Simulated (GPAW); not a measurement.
Band structure of ZrO2 (P1, 3 atoms in the cell).

```yaml
crystal:
  lattice:
    - [0.00000, 2.54508, 2.54508]
    - [2.54508, 0.00000, 2.54508]
    - [2.54508, 2.54508, 0.00000]
  atoms:
    - { symbol: Zr, position: [0.99091, 0.00328, 0.00201] }
    - { symbol: O, position: [0.25769, 0.24976, 0.24420] }
    - { symbol: O, position: [0.75139, 0.74696, 0.75379] }
```

Computed with PBEsol, GPAW PAW datasets PBEsol (made by gpaw-setup) (plane waves; GPAW 25.7.0).

Settings: mode = pw; ecut = 900 eV; xc = PBEsol; kpts = 5 5 5; mesh shift (steps) = 0 0 0; occupations.name = fermi-dirac; occupations.width = 0 eV; nbands = -4; convergence.density = 1e-05 e/electron; convergence.bands = -2; symmetry.symmorphic = false; symmetry.tolerance = 0.0005; maxiter = 150; bandpath_npoints = 30.

The starting cell comes from a database of computed structures (which also holds hypothetical and non-ambient phases and stackings), without a prior relaxation at this level. Its atoms were displaced at random from the sites of space group no. 225.

**Question.** Predict the gap along the standard path and the places of the band edges.

**Answer.** The gap along the path is 3.29 eV, from X to Γ; the smallest direct gap on it is 3.71 eV.

Levels in eV from the top of the valence band on the SCF mesh, bands 9 to 16:
| point | 9 | 10 | 11 | 12 | 13 | 14 | 15 | 16 |
|---|---|---|---|---|---|---|---|---|
| Γ | -5.05 | -0.40 | -0.37 | -0.35 | 3.47 | 3.48 | 6.55 | 9.47 |
| X | -3.01 | -1.35 | -1.33 | 0.18 | 3.89 | 4.87 | 6.00 | 7.42 |
| W | -2.27 | -2.19 | -1.21 | -0.02 | 4.53 | 4.74 | 6.43 | 6.48 |
| K | -2.92 | -2.10 | -1.00 | -0.17 | 4.11 | 4.88 | 6.36 | 6.82 |
| L | -2.39 | -2.33 | -1.54 | -1.45 | 4.09 | 4.15 | 6.25 | 8.60 |
| U | -2.94 | -2.04 | -1.05 | -0.15 | 4.12 | 4.90 | 6.32 | 6.88 |
